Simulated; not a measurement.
SnS2 on HfS2 (HfS2 octahedral (1T); SnS2 octahedral (1T); facing S atop S, which symmetry holds and which is mostly a maximum against sliding; layers strained to one cell), space group P3m1.

The geometry comes from a PBE+D3(BJ) relaxation.

```
CELL_PARAMETERS angstrom
      3.61773     0.00000     0.00000
     -1.80887     3.13305     0.00000
      0.00000     0.00000    26.96000
ATOMIC_POSITIONS crystal
  S  0.66667 0.33333 0.32593
  Hf 0.00000 0.00000 0.37990
  S  0.33333 0.66667 0.43377
  S  0.33333 0.66667 0.56341
  Sn 0.00000 0.00000 0.61901
  S  0.66667 0.33333 0.67465
```

Computed with PBE+D3(BJ) with spin-orbit coupling (plane waves to 420 eV, PAW).  Its k-point mesh 9×9×1, Fermi–Dirac width 0.01 eV. A dipole correction is on.

### Question
List the levels next to the gap at Γ (both layers are primitive 1×1 cells, so no bands are folded), from the top of the valence band (the table ends after a fixed count of bands, which can cut a degenerate set).

### Answer
```
band  E − E_v (eV)
----  ------------
v8          -0.554
v7          -0.554
v6          -0.507
v5          -0.507
v4          -0.133
v3          -0.133
v2           0.000
v1           0.000
c1           1.968
c2           1.968
c3           2.007
c4           2.007
c5           2.131
c6           2.131
c7           2.819
c8           2.819
```
